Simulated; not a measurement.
The parent structure is SnS in the GeS type structure (space group Pnma, No. 62; a = 11.155 Å, b = 4.000 Å, c = 4.261 Å).

(Cell as relaxed with PBE-D3(BJ).)

Levels (PAW, earlier PAW set): PBE-D3(BJ) (420 eV, without spin-orbit coupling); PBEsol-D3(BJ) (420 eV, scalar-relativistic without spin-orbit coupling).

Each level relaxes its own structure.

| base | PBE-D3(BJ) | PBEsol-D3(BJ) |
|---|---|---|
| volume per atom | 23.77 Å³ | 22.17 Å³ |
| band gap | 0.70 eV | 0.30 eV |

The change: the layers are restacked (one layer a cell, next layer shifted by [0, 1/2], start Ama2; a/√3 is a third of the long diagonal of a hexagonal layer's cell, and shifts in brackets are in units of the in-plane vectors) and relaxed. At both levels the relaxation raises the symmetry to Cmcm (No. 63), so the results below are for that structure.

| quantity | PBE-D3(BJ) | PBEsol-D3(BJ) |
|---|---|---|
| band gap | 0.17 eV | … |
| shortest interatomic distance | 2.599 Å | … |
| energy relative to the base (σ→0) (to 0.01 eV only: unlike meshes or grids) | +0.01 eV/atom | … |

Question: Given the PBE-D3(BJ) results, estimate those of PBEsol-D3(BJ).

Answer: 
- band gap, PBEsol-D3(BJ): zero
- shortest interatomic distance, PBEsol-D3(BJ): 2.584 Å
- energy relative to the base (σ→0) (to 0.01 eV only: unlike meshes or grids), PBEsol-D3(BJ): 0.00 eV/atom

They disagree on the band gap; PBE-D3(BJ)'s shortest interatomic distance lies 0.015 Å above PBEsol-D3(BJ)'s (0.6 %). Neither level is exact; PBEsol-D3(BJ) is the comparison here, not a measurement.

Stability against distortions was not tested. All final runs are without spin polarisation. A zero or small gap of SnS can be the functional's error rather than a property of the material.
